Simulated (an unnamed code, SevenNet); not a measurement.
For ideal AlB2-type YSi₂ with every silicon site filled (the real AlB2-type yttrium silicide has silicon vacancies, so its measured cell isn't comparable), the machine-learned potential SevenNet-0 (trained on PBE and PBE+U data) gives:

* **lattice parameter a**: 4.108 Å
* **c axis length**: 3.954 Å

Problem. What does r²SCAN+rVV10 (PAW; the unnamed code) give for the same quantities?

Solution. 
- lattice constant a: 4.061 Å (decreases by 1.1 %)
- lattice parameter c: 3.982 Å (increases by 0.7 %)

Changes are worked out from the printed values.

Unless a cell is named, each level is at its own relaxed cell (SevenNet-0 19.26, r²SCAN+rVV10 18.95 Å³/atom).

The crystal itself was run without spin with r²SCAN+rVV10; a magnetic state was not tried in these runs.

Caveats: the relaxation could not lower the start's symmetry, so the cell can be a saddle point above a distorted one (SevenNet-0, r²SCAN+rVV10). The unnamed code's density-functional and Hartree–Fock values are scalar-relativistic unless marked +SOC, with PAW data made under PBE.
